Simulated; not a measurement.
Consider a (110) superlattice of 7 layers of Si and 7 of AlP (both in the zinc blende type), in-plane lattice that of Si strained by -3 %; the cell holds Si14Al7P7. Offsets are the edge of AlP less that of Si.

Values marked by level come from PBE (plane waves to 420 eV, PAW); HSE06 (plane waves to 420 eV, PAW). Geometries and values that name no level are of the first. Scalar-relativistic, without spin–orbit coupling; PBE gaps are too small against experiment. Its k-point mesh 6×5×1, Fermi–Dirac width 0.01 eV. HSE06 ran on meshes of its own (5×3×1, 5×4×5); its edges and gaps are taken over the mesh and over extra points off it, mostly where PBE has its edges.

### Question
Predict its period, gap and band alignment.

### Answer
The period is 27.80 Å and the in-plane lattice vector is 3.753 Å. The strain of bulk Si held on this lattice, in plane and along the normal is -2.97 and -3.05 %, then +1.76 %, the strain of bulk AlP held on this lattice, in plane and along the normal comes out as -3.64 and -3.72 %, then +2.62 % and the PBE gap of the superlattice over the mesh and listed points off it is 0.10 eV. The HSE06 gap of the superlattice over the mesh and listed points off it comes out as 0.65 eV and the valence offset with the HSE06 line-up is -1.06 eV. The conduction offset with the HSE06 line-up is +0.06 eV.
